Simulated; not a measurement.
**Na2S: stress against strain**

Na2S (antifluorite, Fm-3m, 22.900 Å³/atom at rest) under an equal strain ε in the (001) plane with the normal axis free, as in a coherent film. PBEsol in a plane-wave DFT program (PAW, default set), 420 eV, 9×9×9 Γ-centred mesh, Fermi-Dirac smearing 0.05 eV; ions are relaxed within the symmetry of each cell. Stress is positive for a compressed cell.

Here s stands for strain and y for stress xx.

| strain (%) | stress xx (GPa) |
|---|---|
| -3.00 | ? |
| -1.50 | 0.97 |
| -1.00 | 0.64 |
| -0.50 | 0.32 |
| 0.00 | 0.01 |
| 0.50 | -0.31 |
| 1.00 | -0.60 |
| 1.50 | -0.90 |

Q: Fit y against s with a straight line, and predict the withheld value at s = -3.00.

A: Means: s 0, y 0.019. About the means, the sum of products is -4.3600 and the sum of squares of s is 7.0000; the slope is their ratio. Least squares gives y = 0.019 - 0.6229·s. Residuals (row less fit): 0.017, -0.002, -0.010, -0.009, -0.018, 0.004, 0.015; standard error 0.014 (degrees of freedom: 5). The slope gives the biaxial elastic modulus of this plane = 62 ± 0.5 GPa. At the withheld row, y = 0.019 - 0.6229 × (-3.0) = 1.888 GPa. The calculation gives 2.01 GPa, 0.122 GPa above the prediction (4.2 % of the range of y in the table). The row lies outside the fitted rows, so this is an extrapolation. From the scatter of the fitted rows alone, a prediction at this place has a standard error of 0.022 GPa, so the miss is 5.5 times that.

One order more, fitted to all 13 runs of the series, follows each within 0.01, so the miss is the next term of a smooth law. Rows are the converged runs of the series near zero and its far end; series whose fitted rows scatter by over a few per cent of the range, as at a crossing or softening among them, aren't shown in this form. Most that stay on the fit to the last digits aren't either.
